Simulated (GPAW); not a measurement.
GPAW run on AgCl (I4mm, 2 atoms in the cell): self-consistent single point

Computed with PBE, GPAW PAW datasets PBE (gpaw-data 1.0.1) (plane waves; GPAW).

Input as run:

```python
from ase import Atoms
from ase.units import GPa
from gpaw import GPAW, PW, FermiDirac

atoms = Atoms(['Ag', 'Cl'],
              cell=[[0.000000, 2.761125, 2.761125],
                    [2.761125, 0.000000, 2.761125],
                    [2.761125, 2.761125, 0.000000]],
              scaled_positions=[[0.009054, 0.009054, -0.009054],
                                [0.500000, 0.500000, 0.500000]],
              pbc=True)

calc = GPAW(mode=PW(600),
            xc='PBE',
            kpts=(5, 5, 5),
            occupations=FermiDirac(0.02),
            nbands=-4,
            convergence={'forces': 0.001, 'bands': -2},
            symmetry={'symmorphic': False, 'tolerance': 0.0005},
            maxiter=100)

atoms.calc = calc

energy = atoms.get_potential_energy()
print('Energy (eV):', round(energy, 6))
forces = atoms.get_forces()
print('Forces (eV/Ang):')
print(forces.round(5))
stress = atoms.get_stress()
print('Stress (GPa, Voigt):', (stress / GPa).round(4))
```

Output (repeated stretches shortened):

```
Input parameters:
  convergence: {bands: -2,
                forces: 0.001}
  kpts: [5 5 5]
  maxiter: 100
  mode: {ecut: 600.0,
         name: pw}
  nbands: -4
  occupations: {fixmagmom: False,
                name: fermi-dirac,
                width: 0.02}
  symmetry: {symmorphic: False,
             tolerance: 0.0005}
  xc: PBE

species:
  Ag:
    name: Silver
    Z: 47.0
    valence: 17
    core: 30
    charge: 0.0
    file: Ag.PBE.gz

    # Using partial waves for Ag as LCAO basis

  Cl:
    name: Chlorine
    Z: 17.0
    valence: 7
    core: 10
    charge: 0.0
    file: Cl.PBE.gz

    # Using partial waves for Cl as LCAO basis

Reference energy: -157152.775749  # eV

Spin-paired calculation

Convergence criteria:
 Maximum [total energy] change in last 3 cyles: 0.0005 eV / valence electron
 Maximum integral of absolute [dens]ity change: 0.0001 electrons / valence electron
 Maximum integral of absolute [eigenst]ate change: 4e-08 eV^2 / valence electron
 Maximum change in the atomic [forces] across last 2 cycles: 0.001 eV/Ang OR
Maximum error relative to the maximum force is below inf
 Maximum number of scf [iter]ations: 100

Symmetries present (total): 8
Symmetries with fractional translations: 0
125 k-points: 5 x 5 x 5 Monkhorst-Pack grid
18 k-points in the irreducible part of the Brillouin zone
       k-points in crystal coordinates                weights
   0:     0.00000000    0.00000000    0.00000000          1/125
   1:     0.20000000    0.00000000    0.20000000          4/125
   2:     0.20000000    0.20000000    0.00000000          2/125
   [... 7 lines left out ...]
          ...
  17:     0.40000000    0.40000000    0.40000000          8/125

Wave functions: Plane wave expansion
  Cutoff energy: 600.000 eV
  Number of coefficients (min, max): 1383, 1422
  Pulay-stress correction: 0.000000 eV/Ang^3 (de/decut=0.000000)

Occupation numbers: Fermi-Dirac:
  width: 0.0200  # eV

Eigensolver

Densities:
  Coarse grid: 24*24*24 grid
  Fine grid: 48*48*48 grid
  Total Charge: 0.000000

Density mixing:
  Method: separate
  Backend: pulay
  Linear mixing parameter: 0.05
  old densities: 5
  Damping of long wavelength oscillations: 50

Hamiltonian:
  XC and Coulomb potentials evaluated on a 48*48*48 grid
  External potential:
    NoExternalPotential

XC parameters: PBE with 2 nearest neighbor stencil

Number of atoms: 2
Number of atomic orbitals: 16
Number of bands in calculation: 16
Number of valence electrons: 24
Bands to converge: 14

Density initialized from atomic densities
  16 bands from LCAO basis set

Atomic positions and initial magnetic moments

Positions:
   0 Ag    -0.000000   -0.000000    0.049998    ( 0.0000,  0.0000,  0.0000)
   1 Cl     2.761125    2.761125    2.761125    ( 0.0000,  0.0000,  0.0000)

Unit cell:
           periodic     x           y           z      points  spacing
  1. axis:    yes    0.000000    2.761125    2.761125    24     0.1328
  2. axis:    yes    2.761125    0.000000    2.761125    24     0.1328
  3. axis:    yes    2.761125    2.761125    0.000000    24     0.1328

  Lengths:   3.904820   3.904820   3.904820
  Angles:   60.000000  60.000000  60.000000

Effective grid spacing dv^(1/3) = 0.1449

     iter     time        total  log10-change:
                         energy   eigst   dens  force
iter:   1 --:--:--    -5.630559   +0.53
iter:   2 --:--:--    -5.610953   -0.65  -1.54
iter:   3 --:--:--    -5.490268   -1.60  -1.57
iter:   4 --:--:--    -5.492369   -2.28  -1.89
iter:   5 --:--:--    -5.499376c  -2.67  -1.88
iter:   6 --:--:--    -5.488108c  -3.28  -2.50
iter:   7 --:--:--    -5.486106   -3.27  -2.67
iter:   8 --:--:--    -5.486053c  -4.03  -3.16
iter:   9 --:--:--    -5.486792c  -3.93  -3.35
iter:  10 --:--:--    -5.486041c  -4.18  -3.11
iter:  11 --:--:--    -5.486043c  -5.57  -4.48c
iter:  12 --:--:--    -5.486044c  -6.41  -4.58c
iter:  13 --:--:--    -5.486043c  -7.21  -4.52c
iter:  14 --:--:--    -5.486043c  -7.84c -4.60c
iter:  15 --:--:--    -5.486043c  -7.89c -4.56c -3.46c

Converged after 15 iterations.

Dipole moment: (-0.000000, -0.000000, -0.860301) |e|*Ang

Energy contributions relative to reference atoms: (reference = -157152.775749)

Kinetic:        +12.168310
Potential:      -11.527987
External:        +0.000000
XC:              -6.181034
Entropy (-ST):   -0.000000
Local:           +0.054669
SIC:             +0.000000
--------------------------
Free energy:     -5.486043
Extrapolated:    -5.486043

Showing only first 2 kpts
 Kpt  Band  Eigenvalues  Occupancy
  0    10      1.87773    2.00000
  0    11      1.97391    2.00000
  0    12      5.09074    0.00000
  0    13     14.88345    0.00000

  1    10      2.36239    2.00000
  1    11      2.81582    2.00000
  1    12      7.16190    0.00000
  1    13     12.27662    0.00000

Fermi level: 4.59901

Gap: 1.036 eV
Transition (v -> c):
  (s=0, k=17, n=11, [0.40, 0.40, 0.40]) -> (s=0, k=0, n=12, [0.00, 0.00, 0.00])
Direct/indirect transitions are different
Direct gap: 3.117 eV
Transition at: (s=0, k=0, n=11, [0.00, 0.00, 0.00])
Energy (eV): -5.486043

Forces in eV/Ang:
  0 Ag    0.00000    0.00000   -0.06849
  1 Cl    0.00000    0.00000    0.06344

Stress tensor:
    -0.014750     0.000000     0.000000
     0.000000    -0.014750     0.000000
     0.000000     0.000000    -0.015544
Stress (GPa, Voigt): [-2.3632 -2.3632 -2.4903  0.      0.      0.    ]
```

The run converged in 15 iterations. GPAW prints stress with tension positive.

The starting cell has typed, rounded lattice constants, without a prior relaxation at this level. Its lattice was rescaled by up to half a per cent. One atom was moved a little off its site on purpose. Another mesh or the band path of this cell gives a smaller gap, so this value is not converged in the mesh.
